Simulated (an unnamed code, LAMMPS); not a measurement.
Si well of 16 atomic layers along [001] in random Si0.8Ge0.2, interfaces graded over 8 layers

Cell 16.58 × 16.58 × 54.92 Å, Si627Ge93, 720 atoms. Prepared with Tersoff's 1989 multicomponent potential (SiCGe.tersoff) run with LAMMPS: minimisation of the atoms' positions in this fixed cell, which leaves the classical model at a pressure of -2.7 GPa.

From that structure the atoms were relaxed for a few steps in the same cell with PBE, support functions at accuracy medium on the grid of 370 eV (unnamed code). Basis: localised support functions (accuracy medium) on a full density matrix. k-points: zone centre alone; occupations: Fermi-Dirac, 0.010 eV; spin polarisation not allowed. No spin-orbit coupling.

### Question
What does DFT change in the classical structure?

### Answer
The energy falls by 0.2 meV an atom over 2 steps; atoms move by 0.008 Å root mean square, 0.02 Å at most. Forces of 0.02 to 0.03 eV/Å remain on some atoms, so the relaxation is unfinished: these are the changes over the first steps, and those at the DFT minimum for this cell may be larger.
| quantity | classical minimum | after DFT steps |
|---|---|---|
| 4-fold atoms (%) | 100.0 | 100.0 |
| spread of bond angles (°) | 0.8 | 0.9 |
